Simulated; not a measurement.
Convergence test for CsBr (Pm-3m, 2 atoms in the cell)

```
CELL_PARAMETERS angstrom
      4.43333     0.00000     0.00000
      0.00000     4.43333     0.00000
      0.00000     0.00000     4.43333
ATOMIC_POSITIONS crystal
  Cs 0.00000 0.00000 0.00000
  Br 0.50000 0.50000 0.50000
```

Level of theory: PBE, PAW files (plane waves).

The starting cell comes from a database of computed structures (which also holds hypothetical and non-ambient phases and stackings), without a prior relaxation at this level. Its lattice was rescaled by a random factor within 2.5 % of one. The program's pressure includes its estimate of the finite-basis (Pulay) stress.

Held fixed: kpoints.mp_grid.grid = 8 8 8; hamiltonian.xc = pbe; hamiltonian.pseudopotentials = {kind: paw} (the program's default PAW files); scf.occupations.method = gaussian; scf.occupations.width = 0.01 eV.

ΔF is the free energy per atom less that of the last row (840 eV).

The first pressure column holds the program's estimate of the finite-basis (Pulay) stress, which hides part of the cutoff error; the other is without it.

The series runs over basis.ecutwfc = 170 eV; 210 eV; 250 eV; 295 eV; 335 eV; 380 eV; 420 eV; 485 eV; 545 eV; 630 eV; 735 eV; 840 eV.

### Question
From which setting on does the gap on the mesh stay within 0.02 eV of the last one?

### Answer
From basis.ecutwfc = 295 eV on; the one before it is off by 0.028 eV. The value it settles on is 4.148 eV at this level of theory and with the other settings as held.

```
basis.ecutwfc  ΔF (meV/atom)  pressure (GPa)  gap on the mesh (eV)  pressure at a fixed set of plane waves (GPa)  plane waves
-------------  -------------  --------------  --------------------  --------------------------------------------  -----------
170 eV                1034.7           -0.28                 4.379                                        -10.46          461
210 eV                 367.8           -0.36                 4.222                                         -5.71          619
250 eV                 105.2           -0.31                 4.176                                         -2.54          751
295 eV                  18.7           -0.33                 4.150                                         -0.92         1021
335 eV                   2.8           -0.34                 4.148                                         -0.46         1213
380 eV                  0.41           -0.34                 4.148                                         -0.35         1419
420 eV                  0.25           -0.34                 4.148                                         -0.34         1743
485 eV                  0.10           -0.34                 4.148                                         -0.34         2103
545 eV                  0.04           -0.34                 4.148                                         -0.34         2517
630 eV                  0.02           -0.34                 4.148                                         -0.34         3119
735 eV                  0.01           -0.34                 4.148                                         -0.34         3911
840 eV                  0.00           -0.34                 4.148                                         -0.34         4801
```

Gaps are taken between levels on the mesh.

Keys are those of the program.
